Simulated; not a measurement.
The parent structure is GaP in the zinc blende structure (space group F-43m, No. 216; a = 5.506 Å). Axes: x, y, z lie along the cube axes.

Level of theory: Kohn–Sham DFT with the PBE functional, run with PAW and 420 eV plane waves, spin-orbit coupling left out.

Base values:

The band gap comes out as 1.58 eV and the gap character is direct at Γ.

Now apply this change: the cell is compressed by 1.00 % along z with no lateral relaxation; the atoms relax in the strained cell.

**Question.** Estimate the effect on the stress.

**Answer.** The stress (xx, yy, zz, yz, xz, xy; compression positive) is (0.56, 0.56, 1.28, 0.00, 0.00, 0.00) GPa.

**Question.** Estimate the effect on the band gap.

**Answer.** The band gap drops by 0.044 eV to 1.53 eV.

**Question.** How does this affect the gap character?

**Answer.** The gap character changes from direct at Γ to indirect, Γ → Γ–M (87 % along).

Stability against distortions was not tested. The real GaP has an indirect gap at ambient pressure; PBE orders its close-lying valleys differently. Labels are those of the standard path for the cell's own space group.
